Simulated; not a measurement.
Consider the following.

```yaml
crystal:
  lattice:
    - [0.00000, 2.96844, 2.96844]
    - [2.96844, 0.00000, 2.96844]
    - [2.96844, 2.96844, 0.00000]
  atoms:
    - { symbol: In, position: [0.75000, 0.75000, 0.75000] }
    - { symbol: As, position: [0.00000, 0.00000, 0.00000] }
```

Method: PBEsol, rigid bands (plane waves, PAW, scalar-relativistic). Condition of this run: hydrostatic pressure 5 GPa (the target of the relaxation). How the cell was made: cell and atoms relaxed with PBEsol, then loaded as said.

Task: Is this a good metal at this level?

Result: No gap shows at this level, but r2SCAN opens one on the same cell, so the missing gap may be the functional's error (that test had no spin-orbit coupling). N(E_F) = 0.00080 states/eV a cell at 300 K and the Drude plasma energy along the best axis is 0.130 eV, against 9 to 13 eV for Cu, Ag and Al at such levels.

Spin-orbit coupling is left out; it can open or close a small gap.
